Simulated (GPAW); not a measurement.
Worked example: relaxation of the atoms of CsCl (P4mm, 2 atoms in the cell) in GPAW.

Method of the run: PBE, GPAW PAW datasets PBE (gpaw-data 1.0.1) (plane waves; GPAW).

The change in words: one atom moved by 0.15 angstrom; convergence.density: default → 1e-05 e/electron; optimizer: default → LBFGS; fmax: default → 0.005 eV/Å. Reference geometry:
```
CELL_PARAMETERS angstrom
      4.14060     0.00000     0.00000
      0.00000     4.14060     0.00000
      0.00000     0.00000     4.14060
ATOMIC_POSITIONS crystal
  Cs 0.00000 0.00000 0.00000
  Cl 0.50000 0.50000 0.50000
```

Reference input (self-consistent single point, DFT PBE, plane waves, GPAW PAW datasets PBE (gpaw-data 1.0.1)): mode = pw; ecut = 550 eV; xc = PBE; kpts = 5 5 5; mesh shift (steps) = 0 0 0; occupations.name = fermi-dirac; occupations.width = 0.02 eV; nbands = -6; convergence.forces = 0.001 eV/Å; convergence.bands = -4; symmetry.symmorphic = false; symmetry.tolerance = 0.0005. This run's input differs from it in these lines:

```diff
@@ -1,2 +1,3 @@
 from ase import Atoms
+from ase.optimize import LBFGS
 from ase.units import GPa
@@ -8,3 +9,3 @@
                     [0.000000, 0.000000, 4.140600]],
-              scaled_positions=[[0.000000, 0.000000, 0.000000],
+              scaled_positions=[[0.000000, 0.000000, 0.036227],
                                 [0.500000, 0.500000, 0.500000]],
@@ -17,3 +18,3 @@
             nbands=-6,
-            convergence={'forces': 0.001, 'bands': -4},
+            convergence={'forces': 0.001, 'density': 1e-05, 'bands': -4},
             symmetry={'symmorphic': False, 'tolerance': 0.0005},
@@ -22,2 +23,8 @@
 atoms.calc = calc
+
+opt = LBFGS(atoms, logfile='-')
+converged = opt.run(fmax=0.005, steps=40)
+print('Relaxation converged:', converged)
+print('Cell:', atoms.cell.cellpar().round(4))
+print(atoms.get_scaled_positions().round(5))
```

Output, abridged:

```
     iter     time        total  log10-change:
                         energy   eigst   dens  force
iter:   1 --:--:--    -6.926852   +1.12
iter:   2 --:--:--    -6.843846   -0.21  -1.20
iter:   3 --:--:--    -6.505287   -0.76  -1.24
iter:   4 --:--:--    -6.501014   -1.30  -1.54
iter:   5 --:--:--    -6.482883   -1.09  -1.60
iter:   6 --:--:--    -6.480721   -1.91  -2.15
iter:   7 --:--:--    -6.481607c  -2.85  -2.18
iter:   8 --:--:--    -6.481230c  -3.65  -2.61
iter:   9 --:--:--    -6.481161c  -4.54  -2.87
iter:  10 --:--:--    -6.481178c  -4.96  -2.86
iter:  11 --:--:--    -6.481178c  -5.49  -3.35
iter:  12 --:--:--    -6.481178c  -6.60  -4.20
iter:  13 --:--:--    -6.481178c  -7.40c -4.17
iter:  14 --:--:--    -6.481178c  -7.69c -4.14
iter:  15 --:--:--    -6.481178c  -8.36c -4.23
iter:  16 --:--:--    -6.481178c  -8.49c -4.30
iter:  17 --:--:--    -6.481178c  -9.10c -4.35
iter:  18 --:--:--    -6.481178c  -9.36c -4.31
iter:  19 --:--:--    -6.481178c  -8.01c -4.38
iter:  20 --:--:--    -6.481178c  -9.18c -4.45
iter:  21 --:--:--    -6.481178c -10.24c -4.49
iter:  22 --:--:--    -6.481178c  -7.95c -4.54
iter:  23 --:--:--    -6.481178c  -9.00c -5.41c
iter:  24 --:--:--    -6.481178c  -9.97c -5.62c -3.91c
Converged after 24 iterations.

Dipole moment: (0.000000, -0.000000, -6.785619) |e|*Ang

Energy contributions relative to reference atoms: (reference = -224355.025882)

Kinetic:         +7.462101
Potential:       -6.736119
External:        +0.000000
XC:              -7.194853
Entropy (-ST):   -0.000000
Local:           -0.012307
SIC:             +0.000000
--------------------------
Free energy:     -6.481178
Extrapolated:    -6.481178

Showing only first 2 kpts
 Kpt  Band  Eigenvalues  Occupancy
  0     6      2.22421    2.00000
  0     7      2.22421    2.00000
  0     8      7.43871    0.00000
  0     9      7.63384    0.00000

  1     6      2.15083    2.00000
  1     7      2.15083    2.00000
  1     8      7.89093    0.00000
  1     9      8.25370    0.00000

Fermi level: 4.19876

Gap: 5.214 eV
Transition (v -> c):
   [... lines left out ...]
Free energy:     -6.481590
Fermi level: 4.19876
Gap: 5.214 eV
Free energy:     -6.490211
Fermi level: 4.19876
Gap: 5.212 eV
   [... lines left out ...]

LBFGS:    2 --:--:--       -6.490211        0.000252
Relaxation converged: True
Cell: [ 4.1406  4.1406  4.1406 90.     90.     90.    ]
[[0.      0.      0.01793]
 [0.5     0.5     0.51824]]
Energy (eV): -6.490211
Stress tensor:
    -0.004660     0.000000     0.000000
     0.000000    -0.004660     0.000000
     0.000000     0.000000    -0.004658
Stress (GPa, Voigt): [-0.7466 -0.7466 -0.7462  0.      0.      0.    ]
```

The run converged. GPAW prints stress with tension positive. 

Summary of the result:
```
Item                                                          Value
-------------------------------------------------------  ----------
Free energy E − TS (from the program's reference atoms)  -6.4902 eV
Top of the valence band (on the code's own zero)            2.23 eV
Gap on the k-point mesh                                     5.21 eV
Pressure                                                   0.75 GPa
Relaxation steps                                                  2
```

The starting cell has typed, rounded lattice constants, without a prior relaxation at this level. Its lattice was rescaled by up to half a per cent. For this run, on top of that: one atom moved by 0.15 angstrom. The relaxation keeps the symmetry of its start, so its end need not be a minimum.

Cost on one core of a shared machine: roughly 50 s.
